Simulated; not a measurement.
The reference is SnSe2 in the CdI2 type structure (space group P-3m1, No. 164; a = 3.794 Å, c = 5.744 Å; layered, stacked along the Cartesian z axis). Axes: x lies along a and z along c of the hexagonal cell.

Calculations: PBEsol-D3(BJ) (plane waves to 420 eV, PAW, no spin-orbit coupling).

Base values:

```
Item                  Result
-------------------  -------
Smallest direct gap  0.68 eV
Pressure             0.0 GPa
```

Now apply this change: uniaxial strain ε_zz = +0.50 %, all other strain components held at zero, atoms relaxed at fixed cell.

**Question.** What does the calculation give for the smallest direct gap after the change?

**Answer.** The smallest direct gap grows by 0.03 eV to 0.71 eV.

**Question.** What does the calculation give for the pressure after the change?

**Answer.** The pressure (mean of the normal stresses, compression positive) goes from zero to -0.2 GPa.

No phonon test of stability was made. The final runs are not spin-polarised. The fundamental gap is indirect both before (0.02 eV) and after the change (0.06 eV), and no wider than about the smearing of 0.05 eV. A zero or small gap of SnSe2 can be the functional's error rather than a property of the material.

The program is an electronic-structure code.
